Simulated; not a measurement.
We look at the energy of the reaction as written. Reaction: 27 ZnCu (CsCl type) → cell A. The sign is products less reactants.

Cell A: a cell of 54 sites of ZnCu (CsCl type, Pm-3m) with composition Zn27Cu27, with 0 sites empty, 26 held by the other element (Cu and Zn swapped) and no interstitial atoms; relaxed in the held cubic cell, atoms lie up to 0.8 Å from their ideal sites; spin state with PBE: run without spin, k-point mesh 4×4×4.
```
CELL_PARAMETERS angstrom
      8.89137     0.00000     0.00000
      0.00000     8.89137     0.00000
      0.00000     0.00000     8.89137
ATOMIC_POSITIONS crystal
  Cu 0.99923 0.03079 0.97285
  Zn 0.16280 0.16896 0.19106
  Cu 0.03886 0.96209 0.37068
  Zn 0.13012 0.19468 0.49769
  Cu 0.00241 0.97524 0.66830
  Cu 0.11575 0.21665 0.78615
  Cu 0.00179 0.33267 0.02443
  Zn 0.20568 0.46492 0.20478
  Cu 0.97291 0.36627 0.33092
  Cu 0.19708 0.49476 0.49896
  Zn 0.94506 0.38323 0.61296
  Zn 0.14226 0.49901 0.80165
  Zn 0.02580 0.62749 0.02620
  Zn 0.16162 0.85545 0.13735
  Zn 0.02139 0.66300 0.34147
  Zn 0.20536 0.78974 0.54261
  Zn 0.96284 0.67876 0.64641
  Cu 0.16799 0.80831 0.83707
  Zn 0.28391 0.05468 0.95139
  Cu 0.47638 0.16781 0.13690
  Zn 0.33582 0.99791 0.35770
  Cu 0.54223 0.12643 0.54315
  Zn 0.30320 0.03157 0.66628
  Cu 0.52775 0.16568 0.83270
  Cu 0.30855 0.33501 0.97521
  Cu 0.50026 0.47010 0.16694
  Zn 0.38210 0.28909 0.36966
  Zn 0.49633 0.52717 0.47269
  Zn 0.36473 0.33439 0.67445
  Cu 0.54205 0.45714 0.87481
  Zn 0.34270 0.63569 0.99632
  Zn 0.45690 0.87913 0.12139
  Cu 0.33165 0.69566 0.30771
  Zn 0.51106 0.83618 0.52577
  Cu 0.37337 0.62793 0.70566
  Zn 0.47668 0.86016 0.82846
  Zn 0.69258 0.00137 0.99721
  Zn 0.86670 0.13884 0.20756
  Cu 0.63837 0.00605 0.30858
  Cu 0.83215 0.13634 0.50059
  Cu 0.70909 0.96268 0.70156
  Zn 0.83006 0.19449 0.80521
  Cu 0.69939 0.29124 0.03395
  Zn 0.79846 0.51161 0.16129
  Cu 0.66905 0.30724 0.33885
  Cu 0.78337 0.54682 0.45365
  Cu 0.66267 0.35947 0.63853
  Cu 0.83226 0.49423 0.85944
  Cu 0.64364 0.69148 0.99773
  Zn 0.85948 0.83914 0.16968
  Zn 0.62338 0.70996 0.28478
  Cu 0.80734 0.84022 0.46948
  Zn 0.66870 0.65981 0.69973
  Cu 0.86866 0.80523 0.87344
```

Reference: ZnCu (CsCl type, Pm-3m), 54 atoms in the cell, the relaxed perfect crystal repeated, atoms not moved again; spin state with PBE: run without spin, k-point mesh 4×4×4 on the run's own vectors.

Computed with an electronic-structure code (plane waves, PAW), its PAW set soft_1, cutoff 420 eV, 500 eV for r2SCAN. The structures are at rest with PBE, within the held lattices; other levels are single points on them. Neutral cells; Fermi-Dirac smearing of at most 0.10 eV in the solids, energies taken to zero width. The lattices are those relaxed with PBE, so at other levels the solids can be strained, which adds to the spread. Larger cells are relaxed from a start prepared with the learned potential CHGNet, on a coarser mesh till forces fall under 0.03 eV/Å, which some starts already meet. A dispersion term (D3(BJ), or D4 for r2SCAN) was computed beside these levels and is taken off wherever the name lacks it. No zero-point or thermal terms. No structure search was made; lower ones may exist. Values are for these cell sizes.

### Question
Give the value at the level PBE.

### Answer
1.76 eV, for 27 ZnCu (CsCl type) → cell A.

### Question
List the value at the remaining levels and say how far they part.

### Answer
```csv
Method,value (eV),less PBE
r2SCAN,1.96,0.20
```

The levels shown span 0.20 eV, from PBE (1.76) to r2SCAN (1.96).

The program is a first-principles code.
